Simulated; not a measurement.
A 107-atom cell of O vacancy (broken-bond start) in anatase TiO2, charge +2, off equilibrium (a step of a relaxation). Computed with PBE, PAW (plane waves to 420 eV). 2×2×2 shifted k-points, no spin polarisation. The relaxation began from the geometry relaxed at the charge before, with small random moves. Other starts of this defect can end lower.

```
107
Lattice="11.396 0.000 0.000 0.000 11.396 0.000 0.000 0.000 9.701" Properties=species:S:1:pos:R:3 pbc="T T T"
Ti    -0.020    -0.152    -0.197
Ti    -0.002     2.130     2.541
Ti     1.951     0.015     7.241
Ti     1.947     1.908     4.881
O     -0.002     0.002     7.610
O      0.001     1.217     0.998
O     -0.001     1.905     4.483
O      1.917     0.026     5.266
O      1.901    -0.058     9.227
O      1.898     1.950     2.880
O      1.910     1.920     6.869
Ti     0.001     4.077    -0.123
Ti     0.001     5.676     2.550
Ti     1.924     3.803     7.266
Ti     1.951     5.702     4.874
O     -0.011     3.831     1.875
O     -0.002     3.862     7.663
O      0.001     5.805     0.316
O      0.001     5.676     4.437
O      1.921     3.811     5.290
O      1.863     3.732     9.295
O      1.902     5.664     2.854
O      1.903     5.724     6.868
Ti     0.003     7.687    -0.101
Ti    -0.013     9.241     2.558
Ti     1.944     7.615     7.266
Ti     1.912     9.488     4.856
O      0.002     7.511     2.059
O     -0.001     7.674     7.704
O     -0.012     9.558     0.604
O      0.017     9.449     4.480
O      1.910     7.600     5.260
O      1.895     7.689     9.282
O      1.858     9.622     2.827
O      1.934     9.507     6.834
Ti     3.809     0.014    -0.001
Ti     3.799     1.917     2.426
Ti     5.696     0.014     7.248
Ti     5.698     1.925     4.862
O      3.788     0.017     1.983
O      3.816     0.030     7.680
O      3.788     1.908     0.418
O      3.808     1.910     4.436
O      5.694     0.010     5.265
O      5.699     0.018     9.277
O      5.690     1.910     2.841
O      5.700     1.924     6.849
Ti     3.804     3.800     0.008
Ti     3.802     5.710     2.408
Ti     5.698     3.822     7.279
Ti     5.697     5.718     4.851
O      3.811     3.810     1.999
O      3.795     3.830     7.713
O      3.756     5.709     0.417
O      3.806     5.711     4.430
O      5.701     3.819     5.272
O      5.699     3.809     9.294
O      5.695     5.729     2.830
O      5.696     5.712     6.853
Ti     3.808     7.619     0.012
Ti     3.800     9.526     2.410
Ti     5.697     7.609     7.273
Ti     5.685     9.502     4.843
O      3.754     7.619     2.009
O      3.803     7.604     7.701
O      3.831     9.512     0.420
O      3.790     9.496     4.407
O      5.692     7.609     5.270
O      5.699     7.592     9.291
O      5.694     9.513     2.831
O      5.698     9.506     6.844
Ti     7.575     0.013    -0.011
Ti     7.578     1.915     2.426
Ti     9.444     0.017     7.242
Ti     9.459     1.932     4.847
O      7.606     0.011     2.012
O      7.579     0.032     7.674
O      7.611     1.900     0.421
O      7.594     1.911     4.433
O      9.479     0.001     5.256
O      9.498    -0.064     9.220
O      9.505     1.940     2.880
O      9.485     1.911     6.862
Ti     7.598     3.796     0.012
Ti     7.590     5.711     2.409
Ti     9.465     3.800     7.262
Ti     9.447     5.722     4.867
O      7.587     3.811     2.005
O      7.601     3.826     7.712
O      7.635     5.708     0.419
O      7.588     5.717     4.427
O      9.473     3.823     5.284
O      9.533     3.731     9.294
O      9.497     5.671     2.857
O      9.492     5.721     6.871
Ti     7.595     7.617     0.012
Ti     7.580     9.530     2.411
Ti     9.451     7.614     7.256
Ti     9.448     9.550     4.856
O      7.645     7.621     2.010
O      7.590     7.605     7.698
O      7.568     9.513     0.421
O      7.590     9.498     4.408
O      9.489     7.609     5.263
O      9.496     7.683     9.278
O      9.548     9.620     2.858
O      9.457     9.507     6.845
```

Task: Which atoms (counted from 1) feel the largest forces, and how much energy is released by the end of this relaxation?

Result: 
| atom | Fx | Fy | Fz | size (eV/Å) |
|---|---|---|---|---|
| O81 | -0.50 | 0.06 | 0.00 | 0.50 |
| Ti25 | 0.30 | -0.38 | -0.09 | 0.50 |
| O28 | -0.02 | 0.46 | 0.09 | 0.46 |
| Ti4 | -0.33 | -0.15 | -0.28 | 0.46 |
| Ti27 | 0.14 | 0.39 | 0.11 | 0.43 |
| Ti2 | 0.19 | 0.21 | 0.31 | 0.42 |
Relaxation lowers the energy by 0.067 eV.
